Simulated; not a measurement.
```
CELL_PARAMETERS angstrom
      3.21390     0.00000     0.00000
     -1.60695     2.78331     0.00000
      0.00000     0.00000    35.91963
ATOMIC_POSITIONS crystal
  Zn 0.33333 0.66667 0.00329
  O  0.33333 0.66667 0.05815
  Zn 0.66667 0.33333 0.07850
  O  0.66667 0.33333 0.13336
  Zn 0.33333 0.66667 0.15370
  O  0.33333 0.66667 0.20858
  Zn 0.66667 0.33333 0.22891
  O  0.66667 0.33333 0.28378
  Zn 0.33333 0.66667 0.30417
  O  0.33333 0.66667 0.35896
  Zn 0.66667 0.33333 0.37960
  O  0.66667 0.33333 0.43348
  Cd 0.33333 0.66667 0.46514
  O  0.33333 0.66667 0.52465
  Cd 0.66667 0.33333 0.55657
  O  0.66667 0.33333 0.61598
  Cd 0.33333 0.66667 0.64789
  O  0.33333 0.66667 0.70734
  Cd 0.66667 0.33333 0.73917
  O  0.66667 0.33333 0.79875
  Cd 0.33333 0.66667 0.83042
  O  0.33333 0.66667 0.89032
  Cd 0.66667 0.33333 0.92172
  O  0.66667 0.33333 0.98289
```

Method: PBE (plane waves to 420 eV, PAW). Spin–orbit coupling is left out; PBE gaps are too small against experiment. Its k-point mesh 12×12×1, Fermi–Dirac width 0.01 eV.

Question: This cell holds two materials in layers. Name them, and give its gap.

Answer: A (0001) superlattice of 6 layers of ZnO and 6 of CdO (both in the wurtzite type), in-plane lattice that of ZnO strained by -2 %; the cell holds Zn6O12Cd6 (CdO held in this type, which need not be the stable form).
| Property | Value |
|---|---|
| strain of bulk ZnO held on this lattice, in plane and along the normal | -2.00 %, then +1.81 % |
| strain of bulk CdO held on this lattice, in plane and along the normal | -12.43 %, then +13.15 % |
| PBE gap of the superlattice over the mesh and listed points off it | none: the bands overlap slightly (by about 0.02 eV on the mesh) |
| slope of the mean potential energy in ZnO | +7.3 MV/cm × e |
| slope of the mean potential energy in CdO | -4.8 MV/cm × e |
